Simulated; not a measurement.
**Mg2Ge, pressure series**

The parent structure is Mg2Ge in the anti-fluorite structure (space group Fm-3m, No. 225).

```yaml
crystal:
  lattice:
    - [0.00000, 3.18199, 3.18199]
    - [3.18199, 0.00000, 3.18199]
    - [3.18199, 3.18199, 0.00000]
  atoms:
    - { symbol: Ge, position: [0.00000, 0.00000, 0.00000] }
    - { symbol: Mg, position: [0.25000, 0.25000, 0.25000] }
    - { symbol: Mg, position: [0.75000, 0.75000, 0.75000] }
```

Cell and atoms are relaxed at each pressure.

Level of theory: PBEsol (PAW, spin-orbit coupling left out), earlier PAW set.

Notes on the quantities. enthalpy: H = E + PV relative to the base's energy.

| change | enthalpy | density |
|---|---|---|
| base | – | 3.12 g/cm³ |
| pressure −2 GPa | -0.27 eV/atom | 3.00 g/cm³ |
| pressure −1 GPa | -0.14 eV/atom | 3.06 g/cm³ |
| pressure 3 GPa | +0.39 eV/atom | 3.29 g/cm³ |
| pressure 5 GPa | +0.64 eV/atom | 3.39 g/cm³ |
| pressure 7.5 GPa | +0.95 eV/atom | 3.50 g/cm³ |
| pressure 10 GPa | +1.24 eV/atom | 3.60 g/cm³ |

Load acts through the strain it causes; cell and atoms are relaxed under it. No phonon test of stability was made. Competing high-pressure phases were not computed. The final runs are not spin-polarised.
